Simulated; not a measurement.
## NaI: energy against strain

NaI (rock salt, Fm-3m, 34.775 Å³/atom at rest, cube axes along x, y and z) under a strain ε along a cube axis (axis z), the other axes held. PBE in a plane-wave DFT program (PAW, default set), 420 eV, 9×9×9 Γ-centred mesh, Fermi-Dirac smearing 0.05 eV; ions are relaxed within the symmetry of each cell.

Here s stands for strain and y for E less E0.

| strain (%) | E less E0 (meV/atom) |
|---|---|
| -3.00 | ? |
| -1.50 | 0.80 |
| -1.00 | 0.35 |
| -0.50 | 0.09 |
| 0.00 | 0.00 |
| 0.50 | 0.07 |
| 1.00 | 0.29 |
| 1.50 | 0.65 |

Taking a parabola for y over the 7 complete rows: Least squares gives y = -0.001 - 0.0421·s + 0.3224·s². Residuals (row less fit): 0.012, -0.014, -0.011, 0.001, 0.011, 0.011, -0.011; standard error 0.014 (degrees of freedom: 4). Twice the quadratic coefficient over the volume, 2 × 0.3224 meV × 10⁴ × 0.1602 / 34.775 Å³, is the elastic constant C11 = 30 ± 0.6 GPa.

Task: Predict the withheld y at s = -3.00 from the fit, and compare with the calculation.

Result: y = -0.001 - 0.0421 × (-3.0) + 0.3224 × (-3.0)² = 3.027 meV/atom. The calculation gives 3.37 meV/atom, 0.343 meV/atom above the prediction (10.2 % of the range of y in the table). The row lies outside the fitted rows, so this is an extrapolation. From the scatter of the fitted rows alone, a prediction at this place has a standard error of 0.055 meV/atom, so the miss is 6.2 times that.

One order more, fitted to all 13 runs of the series, follows each within 0.01, so the miss is the next term of a smooth law. Rows are the converged runs of the series near zero and its far end; series whose fitted rows scatter by over a few per cent of the range, as at a crossing or softening among them, aren't shown in this form. Most that stay on the fit to the last digits aren't either.
